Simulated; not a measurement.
The parent structure is TiAl (space group P4/mmm, No. 123; relaxed with 0.1 eV smearing).

```yaml
crystal:
  lattice:
    - [2.79629, 0.00000, 0.00000]
    - [0.00000, 2.79629, 0.00000]
    - [0.00000, 0.00000, 4.03814]
  atoms:
    - { symbol: Ti, position: [0.00000, 0.00000, 0.00000] }
    - { symbol: Al, position: [0.50000, 0.50000, 0.50000] }
```

Cartesian axes are those of the cell as printed.

All numbers come from PBEsol, no spin-orbit coupling.

Strains are applied to the cell and any free atomic positions relax.

A uniaxial strain ε_xx = −1.50 % was applied to it, with the other cell strains held at zero. Results:

```json
[
 {"quantity": "shortest interatomic distance", "base": "2.796 Å", "after": "2.754 Å"},
 {"quantity": "energy relative to the base (free energy F)", "base": "0 meV/atom", "after": "+2.4 meV/atom"}
]
```

For comparison, the shortest interatomic distance in the other runs: uniaxial strain ε_xx = −2.50 % gives 2.726 Å; uniaxial strain ε_xx = +1.50 % gives 2.796 Å; uniaxial strain ε_xx = −0.50 % gives 2.782 Å.

No phonon test of stability was made. All final runs are without spin polarisation.
